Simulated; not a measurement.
An input for (MgO)1/(TiN)11 rock salt (001) superlattice on MgO:

Input:
```yaml
crystal:
  lattice:
    - [3.00776091, 0.0, 0.0]
    - [0.0, 3.00776091, 0.0]
    - [0.0, 0.0, 25.5216508]
  atoms:
    - { symbol: Mg, position: [0.0, 0.0, 0.0] }
    - { symbol: O, position: [0.5, 0.5, 0.0] }
    - { symbol: Ti, position: [0.5, 0.5, 0.0833333] }
    - { symbol: N, position: [0.0, 0.0, 0.0833333] }
    - { symbol: Ti, position: [0.0, 0.0, 0.1666667] }
    - { symbol: N, position: [0.5, 0.5, 0.1666667] }
    - { symbol: Ti, position: [0.5, 0.5, 0.25] }
    - { symbol: N, position: [0.0, 0.0, 0.25] }
    - { symbol: Ti, position: [0.0, 0.0, 0.3333333] }
    - { symbol: N, position: [0.5, 0.5, 0.3333333] }
    - { symbol: Ti, position: [0.5, 0.5, 0.4166667] }
    - { symbol: N, position: [0.0, 0.0, 0.4166667] }
    - { symbol: Ti, position: [0.0, 0.0, 0.5] }
    - { symbol: N, position: [0.5, 0.5, 0.5] }
    - { symbol: Ti, position: [0.5, 0.5, 0.5833333] }
    - { symbol: N, position: [0.0, 0.0, 0.5833333] }
    - { symbol: Ti, position: [0.0, 0.0, 0.6666667] }
    - { symbol: N, position: [0.5, 0.5, 0.6666667] }
    - { symbol: Ti, position: [0.5, 0.5, 0.75] }
    - { symbol: N, position: [0.0, 0.0, 0.75] }
    - { symbol: Ti, position: [0.0, 0.0, 0.8333333] }
    - { symbol: N, position: [0.5, 0.5, 0.8333333] }
    - { symbol: Ti, position: [0.5, 0.5, 0.9166667] }
    - { symbol: N, position: [0.0, 0.0, 0.9166667] }
basis:
  ecutwfc: 420
  ecutrho_ratio: 4
  xc_grid: 2
kpoints:
  mp_grid: { grid: [12, 12, 2] }
hamiltonian:
  xc: pbe
  dispersion: none
  pseudopotentials: { kind: paw }
scf:
  n_extra_bands: 31
  occupations: { method: fermi_dirac, width: 0.05 }
output:
  forces: true
  stress: true
relax:
  f_tol: 0.02
  max_steps: 60
  cell: { fix: [a, b, angles], stress_tol: 0.08 }
```

Level of theory: PBE (plane waves to 420 eV, PAW). Scalar-relativistic, without spin–orbit coupling; the runs are not spin-polarised. Its k-point mesh 12×12×2, Fermi–Dirac width 0.05 eV.

Question: What does the end of the output print (band table and long remarks left out, numbers rounded to eight decimals)?

Answer: 
```
SCF converged after 6 iterations
Free energy (F): -34251.873811 eV
Harris-Foulkes:  -34251.873811 eV  (|F-HF|=1.31e-10)
Internal energy: -34251.802911 eV  (E = F + TS)
E sigma→0 (E₀):  -34251.838361 eV
Entropy (-TS):   -0.070899 eV (-2.954 meV/atom)
Fermi energy:    16.394016 eV
--- Per-component energies (eV) ---
  E_band       = -1355.562876
  E_kinetic    = 4721.002482
  E_local      = -10602.185051  (includes V_loc(G=0)·N_el)
  E_nonlocal   = 706.737061
  E_hartree    = 4152.134003
  E_xc         = -1861.337941
  E_vxc        = -2348.470394  (∫ρ·V_xc dr)
  E_paw        = -13363.697372  (= ΣΔE_a)
  E_vpaw       = -2136.919490  (= ΣTr[D̂ρ^β])
  E_aug_tail   = 0.004734  (compensation charges beyond the density's cutoff)
  E_ewald      = -18004.460828
  E_smearing   = -0.070899  (= −TS)
  E_closure    = 0.000000  (closes the sum)
  Σ components = -34251.873811   (vs F -34251.873811, Δ=0.00e0)
--- Forces (eV/Å), atoms counted from 1 ---
  atom   1  Mg    0.00000000     0.00000000     0.00000000
  atom   2  O      0.00000000     0.00000000     0.00000000
  atom   3  Ti     0.00000000     0.00000000     0.00120410
  atom   4  N      0.00000000     0.00000000    -0.00106918
  atom   5  Ti     0.00000000     0.00000000     0.00036639
  atom   6  N      0.00000000     0.00000000     0.00067819
  atom   7  Ti     0.00000000     0.00000000     0.00355385
  atom   8  N      0.00000000     0.00000000    -0.00066497
  atom   9  Ti     0.00000000     0.00000000    -0.00143752
  atom  10  N      0.00000000     0.00000000    -0.00194550
  atom  11  Ti     0.00000000     0.00000000     0.00127597
  atom  12  N      0.00000000     0.00000000     0.00026106
  atom  13  Ti    0.00000000     0.00000000     0.00000000
  atom  14  N      0.00000000     0.00000000     0.00000000
  atom  15  Ti     0.00000000     0.00000000    -0.00127597
  atom  16  N     0.00000000     0.00000000    -0.00026106
  atom  17  Ti     0.00000000     0.00000000     0.00143752
  atom  18  N      0.00000000     0.00000000     0.00194550
  atom  19  Ti     0.00000000     0.00000000    -0.00355385
  atom  20  N      0.00000000     0.00000000     0.00066497
  atom  21  Ti     0.00000000     0.00000000    -0.00036639
  atom  22  N      0.00000000     0.00000000    -0.00067819
  atom  23  Ti     0.00000000     0.00000000    -0.00120410
  atom  24  N      0.00000000     0.00000000     0.00106918
  max |Σ_I F_I| component: 2.17e-19 eV/Å
--- Stress (GPa, compression-positive) ---
       -1.666174       0.000000       0.000000
        0.000000      -1.666174       0.000000
        0.000000       0.000000       0.005484
  P = ⅓ Tr σ = -1.1090 GPa (-11.090 kbar)
--- Relaxed structure (6 steps of the walk, 6 accepted, 1 SCFs on fresh bases) ---
  F+E_penalty+E_count = -34251.87381057 eV   max|allowed force component| = 3.554e-3 eV/Å   (the final SCF, on the basis selected at the relaxed cell)
  cell:  # Å, volume = 231.6046 Å³
    - [3.00776091, 0.0, 0.0]
    - [0.0, 3.00776091, 0.0]
    - [0.0, 0.0, 25.60121431]
  atoms:
    - { symbol: Mg, position: [0.0, 0.0, 0.0] }
    - { symbol: O, position: [0.5, 0.5, 0.0] }
    - { symbol: Ti, position: [0.5, 0.5, 0.08895012] }
    - { symbol: N, position: [0.0, 0.0, 0.08456592] }
    - { symbol: Ti, position: [0.0, 0.0, 0.16867973] }
    - { symbol: N, position: [0.5, 0.5, 0.16872271] }
    - { symbol: Ti, position: [0.5, 0.5, 0.25073770] }
    - { symbol: N, position: [0.0, 0.0, 0.25187543] }
    - { symbol: Ti, position: [0.0, 0.0, 0.33501116] }
    - { symbol: N, position: [0.5, 0.5, 0.33384117] }
    - { symbol: Ti, position: [0.5, 0.5, 0.41658510] }
    - { symbol: N, position: [0.0, 0.0, 0.41752430] }
    - { symbol: Ti, position: [0.0, 0.0, 0.5] }
    - { symbol: N, position: [0.5, 0.5, 0.5] }
    - { symbol: Ti, position: [0.5, 0.5, 0.58341490] }
    - { symbol: N, position: [0.0, 0.0, 0.58247570] }
    - { symbol: Ti, position: [0.0, 0.0, 0.66498884] }
    - { symbol: N, position: [0.5, 0.5, 0.66615883] }
    - { symbol: Ti, position: [0.5, 0.5, 0.74926230] }
    - { symbol: N, position: [0.0, 0.0, 0.74812457] }
    - { symbol: Ti, position: [0.0, 0.0, 0.83132027] }
    - { symbol: N, position: [0.5, 0.5, 0.83127729] }
    - { symbol: Ti, position: [0.5, 0.5, 0.91104988] }
    - { symbol: N, position: [0.0, 0.0, 0.91543408] }
```

Cost: very roughly 7 core-minutes.
